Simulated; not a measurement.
A set of related cells and their work function (top / bottom face where they differ).

Cell A: a slab of composition Al11, 11 atoms, hexagonal cell of 2.86 Å (7.1 Å²), symmetry P-3m1, 23.3 Å thick under 16 Å of vacuum, in-plane vectors held at the given values, so it may be strained; planes from bottom to top: Al × 11; a model cell; spin state with PBE: run without spin, k-point mesh 18×18×1.
```
Al
1.0
    2.86378     0.00000     0.00000
    1.43189     2.48011     0.00000
    0.00000     0.00000    39.38269
Al
11
Direct
  0.66667   0.66667   0.20398
  0.00000   0.00000   0.26379
  0.33333   0.33333   0.32273
  0.66667   0.66667   0.38195
  0.00000   0.00000   0.44104
  0.33333   0.33333   0.50000
  0.66667   0.66667   0.55896
  0.00000   0.00000   0.61805
  0.33333   0.33333   0.67727
  0.66667   0.66667   0.73621
  0.00000   0.00000   0.79602
```

Cell B: a slab of composition Al13, 13 atoms, square cell of 2.86 Å (8.2 Å²), symmetry P4/mmm, 24.3 Å thick under 16 Å of vacuum, in-plane vectors held at the given values, so it may be strained; planes from bottom to top: Al × 13; a model cell; spin state with PBE: run without spin, k-point mesh 16×16×1.
```
Al
1.0
    2.86378     0.00000     0.00000
    0.00000     2.86378     0.00000
    0.00000     0.00000    40.30000
Al
13
Direct
  0.00000   0.00000   0.19820
  0.50000   0.50000   0.24903
  0.00000   0.00000   0.29925
  0.50000   0.50000   0.34959
  0.00000   0.00000   0.39986
  0.50000   0.50000   0.44976
  0.00000   0.00000   0.50000
  0.50000   0.50000   0.55024
  0.00000   0.00000   0.60014
  0.50000   0.50000   0.65041
  0.00000   0.00000   0.70075
  0.50000   0.50000   0.75097
  0.00000   0.00000   0.80180
```

Cell C: a slab of composition Al17, 17 atoms, rectangular cell of 4.05 × 2.86 Å (11.6 Å²), symmetry Pmmm, 22.7 Å thick under 16 Å of vacuum, in-plane vectors held at the given values, so it may be strained; planes from bottom to top: Al × 17; a model cell; spin state with PBE: run without spin, k-point mesh 11×16×1.
```
CELL_PARAMETERS angstrom
      4.05000     0.00000     0.00000
      0.00000     2.86378     0.00000
      0.00000     0.00000    38.91026
ATOMIC_POSITIONS crystal
  Al 0.00000 0.00000 0.20862
  Al 0.50000 0.50000 0.24219
  Al 0.00000 0.00000 0.28052
  Al 0.50000 0.50000 0.31619
  Al 0.00000 0.00000 0.35345
  Al 0.50000 0.50000 0.39007
  Al 0.00000 0.00000 0.42681
  Al 0.50000 0.50000 0.46330
  Al 0.00000 0.00000 0.50000
  Al 0.50000 0.50000 0.53670
  Al 0.00000 0.00000 0.57319
  Al 0.50000 0.50000 0.60993
  Al 0.00000 0.00000 0.64655
  Al 0.50000 0.50000 0.68381
  Al 0.00000 0.00000 0.71948
  Al 0.50000 0.50000 0.75781
  Al 0.00000 0.00000 0.79138
```

All numbers come from an electronic-structure code, plane waves with PAW, the program's default PAW set, cutoff 420 eV, 500 eV for r2SCAN. The structures are at rest with PBE, within the held lattices; other levels are single points on them. Neutral cells; Fermi-Dirac smearing of at most 0.10 eV in the solids, energies taken to zero width. The lattices are those relaxed with PBE or held as stated, so at other levels the solids can be strained, which adds to the spread. No structure search was made; lower ones may exist. Values are for these cell sizes. A dispersion term ran beside these levels; it doesn't touch the electrons. Vacuum level less Fermi level; the slabs are metallic.

Problem. What does PBE give for the work function (top / bottom face where they differ) of each cell (eV)?

Solution. 
```json
[
 {"cell": "A", "PBE": "4.06"},
 {"cell": "B", "PBE": "4.28"},
 {"cell": "C", "PBE": "4.06"}
]
```

With PBE the top face's value is lowest for A and C and highest for B.

Problem. How do the other levels compare?

Solution. 
| cell | r2SCAN |
|---|---|
| A | 4.12 |
| B | 4.37 |
| C | 4.11 |

With r2SCAN the top face's value is highest for B; A and C are too close to rank.
